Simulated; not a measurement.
Take SiC in the zinc blende structure (space group F-43m, No. 216; a = 4.380 Å) as the base. Axes: x, y, z lie along the cube axes.

Computed with PBE, no SOC.

Strains are applied to the cell and any free atomic positions relax.

One change was made to it. Results:

```json
[
 {"quantity": "valence-band top at Γ (three highest levels, from the VBM)", "base": "0.00, 0.00, 0.00 eV", "after": "0.00, -0.13, -0.13 eV"},
 {"quantity": "shortest interatomic distance", "base": "1.896 Å", "after": "1.884 Å"},
 {"quantity": "pressure (mean of the normal stresses, compression positive)", "base": "0.00 GPa", "after": "4.43 GPa"},
 {"quantity": "electron mass", "base": "0.68 mₑ along k, 0.23 mₑ across (at X)", "after": "0.65 mₑ along k, 0.23 mₑ across (at X)"}
]
```

Which change produced these results?
A. uniaxial strain ε_zz = +1.50 %
B. uniaxial strain ε_zz = −2.00 %
C. uniaxial strain ε_zz = +2.00 %
D. uniaxial strain ε_zz = +0.50 %
E. uniaxial strain ε_zz = −2.50 %

B, uniaxial strain ε_zz = −2.00 %. For comparison, the valence-band top at Γ in the other runs: uniaxial strain ε_zz = +2.00 % gives 0.00, 0.00, -0.14 eV; uniaxial strain ε_zz = +0.50 % gives 0.00, 0.00, -0.03 eV; uniaxial strain ε_zz = +1.50 % gives 0.00, 0.00, -0.10 eV; uniaxial strain ε_zz = −2.50 % gives 0.00, -0.17, -0.17 eV.

The levels and masses belong to the bands next to the band gap. Masses are band curvatures over ±0.01 Å⁻¹ around the edge. Along k means along the line from Γ to the band edge. Whether these cells are dynamically stable was not tested.
